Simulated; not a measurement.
**P vacancy (broken-bond start) in zinc-blende InP**

Calculation: PBE, PAW (plane waves to 420 eV). Cell: 64 sites, 2×2×2 repeats of a cell of 8 atoms; final energies on a 2×2×2 shifted mesh. Sites at the start: the P site; a neighbour pushed 0.95 Å away from the vacancy. These values are not converged in cell size to better than tenths of an eV. Levels are measured in PBE's own, too narrow, gap. Spin–orbit coupling is left out, which matters for these heavy elements. Each state is the lowest found from its start.

Formation energies E_f are those of the neutral cell. Chemical conditions: In-rich (Δμ(P) = -0.49 eV; only phases computed here count, gases as isolated molecules at 0 K); P-rich (Δμ(P) = 0.00 eV; only phases computed here count, gases as isolated molecules at 0 K). Reference phases: P: black phosphorus.

```json
[
 {"charge": "+2", "moment (μB)": "1.0", "largest move off a lattice site (Å)": "0.28", "E_f, In-rich (eV)": "–", "E_f, P-rich (eV)": "–"},
 {"charge": "+1", "moment (μB)": "not spin-polarised", "largest move off a lattice site (Å)": "0.41", "E_f, In-rich (eV)": "–", "E_f, P-rich (eV)": "–"},
 {"charge": "0†", "moment (μB)": "fractional", "largest move off a lattice site (Å)": "0.33", "E_f, In-rich (eV)": "2.11", "E_f, P-rich (eV)": "2.59"}
]
```

† Not settled in this cell, so no level is given: charge 0: fractional moment, a level filled in part.

Starting moments that weren't kept: charge 0 began with 1 μB and ended with 0.5.

No other site or start that was run ended lower by more than 0.1 eV.
